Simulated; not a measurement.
Here is the system:

```xyz
4
Lattice="3.4825 0.0000 0.0000 -1.7412 3.0159 0.0000 0.0000 0.0000 5.4986" Properties=species:S:1:pos:R:3 pbc="T T T"
Be     0.0000     0.0000     0.0000
Be     0.0000     0.0000     2.7493
Se     1.7412     1.0053     4.1240
Se     0.0000     2.0106     1.3747
```

Level of theory: PBEsol, rigid bands (plane waves, PAW, scalar-relativistic). How the cell was made: cell and atoms relaxed with PBEsol.

### Question
What conductivity effective mass do dilute electrons have at 300 K?

### Answer
0.49 (x), 0.49 (y), 0.31 (z) mₑ.

### Question
And the band gap?

### Answer
0.44 eV at this level; semilocal functionals usually fall short of the measured gap.

Rigid bands, one relaxation time for all states, no polarons. Spin-orbit coupling is left out; where it splits the top of the valence band it changes the hole mass and lowers the gap.

BeSe (P6_3/mmc) is not the form stable at room temperature and pressure; it is a metastable, high-pressure, high- or low-temperature or hypothetical form.
